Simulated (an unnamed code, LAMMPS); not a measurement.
Σ65 (810) [001] symmetric tilt, annealed from start 1, in Al (fcc). Cell 32.58 × 16.17 × 26.33 Å, Al832, 832 atoms. Prepared with Mendelev's EAM (Al_mm.eam.fs) run with LAMMPS: 40 ps at 600 K, cooling over 40 ps and minimisation with the cell free along the normal, at the potential's lattice parameter; then scaled to the PBE one. 

Basis: localised support functions (accuracy medium) on a full density matrix. k-points: zone centre alone; occupations: Fermi-Dirac, 0.10 eV; spin polarisation not allowed. Scalar-relativistic, no spin-orbit coupling.

**Question.** Give the bonding at the level PBE, support functions at accuracy medium on the grid of 420 eV in the unnamed code.

**Answer.** 
- coordination (neighbours within 3.351 Å): 1.8 % 10-fold, 7.7 % 11-fold, 90.5 % 12-fold
- Al-Al bonds, mean ± spread: 2.860 ± 0.041 Å
- pressure: -0.07 GPa
